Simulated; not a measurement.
## B, response to strain and stress

Consider B in a hypothetical cell relaxed from a prototype structure (space group Cmce, No. 64; a = 2.9254 Å, b = 5.3063 Å, c = 3.2489 Å). It isn't boron's ordinary form, which is built of B₁₂ icosahedra. Axes: x, y, z lie along a, b, c of the conventional cell.

Atoms relax in every strained cell; under biaxial strain the out-of-plane vector relaxes, under stress the whole cell.

Method: plane-wave PAW DFT at the PBEsol level (unnamed code 420 eV), spin-orbit coupling left out.

Notes on the quantities. energy relative to the base: free energy F.

| variant | energy relative to the base | pressure | volume per atom |
|---|---|---|---|
| base | 0 meV/atom | 0.0 GPa | 6.30 Å³ |
| biaxial strain +1.82 %, plane normal [001] | – | -8.5 GPa | 6.52 Å³ |
| isotropic strain −5.92 % | +195 meV/atom | 68.1 GPa | 5.25 Å³ |
| isotropic strain −2.16 % | (withheld) | (withheld) | 5.90 Å³ |
| isotropic strain −0.91 % | +4.0 meV/atom | 7.8 GPa | 6.13 Å³ |
| isotropic strain +3.60 % | +57 meV/atom | -23.7 GPa | 7.01 Å³ |
| isotropic strain +4.48 % | +86 meV/atom | -28.1 GPa | 7.19 Å³ |
| uniaxial strain ε_xx = +1.34 % | +2.0 meV/atom | -3.5 GPa | 6.39 Å³ |
| uniaxial strain ε_xx = +2.44 % | +6.5 meV/atom | -6.0 GPa | 6.46 Å³ |
| tensor shear ε_xz = +0.62 % | +1.1 meV/atom | 0.0 GPa | 6.30 Å³ |

**Question.** What belongs in the blanks?

**Answer.** 
- isotropic strain −2.16 %, energy relative to the base: +24 meV/atom
- isotropic strain −2.16 %, pressure: 19.8 GPa

For a metal this mesh is rough: anisotropic stresses are uncertain by several tenths of a GPa, and small strain energies follow. Relaxations can't break the symmetry they start with, and stability was not tested. The cell may lie outside the range where this phase exists.
